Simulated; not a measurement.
# BeTe, response to strain

Consider BeTe in the zinc blende structure (space group F-43m, No. 216; a = 5.664 Å). Axes: x, y, z lie along the cube axes.

Strains are applied to the cell and any free atomic positions relax; under biaxial strain the out-of-plane vector relaxes too.

Levels (PAW): PBE (420 eV, spin-orbit coupling left out); r2SCAN (500 eV, no spin-orbit coupling).

The base cell above is that of PBE; each level relaxes its own structures.

```csv
case,"shift of the gap caused by the change, PBE","shift of the gap caused by the change, r2SCAN"
"biaxial strain −3.68 %, plane normal [001], relaxed out of plane",-0.39 eV,-0.41 eV
"biaxial strain +2.12 %, plane normal [111], relaxed out of plane",-0.07 eV,-0.07 eV
isotropic strain +4.67 %,+0.28 eV,+0.29 eV
uniaxial strain ε_xx = +1.09 %,-0.02 eV,-0.02 eV
uniaxial strain ε_yy = +3.13 %,-0.05 eV,-0.05 eV
```

The two levels differ by at most about 0.02 eV. They put the cases in the same order.

Spin-orbit coupling, missing from the scalar runs, can matter with Te. Gaps are Kohn–Sham eigenvalue differences; semilocal functionals usually give less than the measured gap. Stability against distortions was not tested.
